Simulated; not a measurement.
**Os: response to strain**

Consider Os in the hcp (Mg type) structure (space group P6_3/mmc, No. 194; relaxed with 0.1 eV smearing).

```yaml
crystal:
  lattice:
    - [2.75433, 0.00000, 0.00000]
    - [-1.37717, 2.38532, 0.00000]
    - [0.00000, 0.00000, 4.34739]
  atoms:
    - { symbol: Os, position: [0.66667, 0.33333, 0.75000] }
    - { symbol: Os, position: [0.33333, 0.66667, 0.25000] }
```

Cartesian axes are those of the cell as printed.

Strains are applied to the cell and any free atomic positions relax.

Method: plane-wave PAW DFT at the PBE level (unnamed code 420 eV), scalar-relativistic without spin-orbit coupling.

Candidates:
(a) tensor shear ε_xz = +0.57 %
(b) tensor shear ε_xz = +1.14 %
(c) tensor shear ε_xz = +1.71 %

Notes on the quantities. energy relative to the base: free energy F.

Task: Order them by energy relative to the base, highest first.

Result: (c) tensor shear ε_xz = +1.71 % (+13 meV/atom), (b) tensor shear ε_xz = +1.14 % (+5.9 meV/atom), (a) tensor shear ε_xz = +0.57 % (+1.5 meV/atom)

Whether these cells are dynamically stable was not tested. The final runs are not spin-polarised.
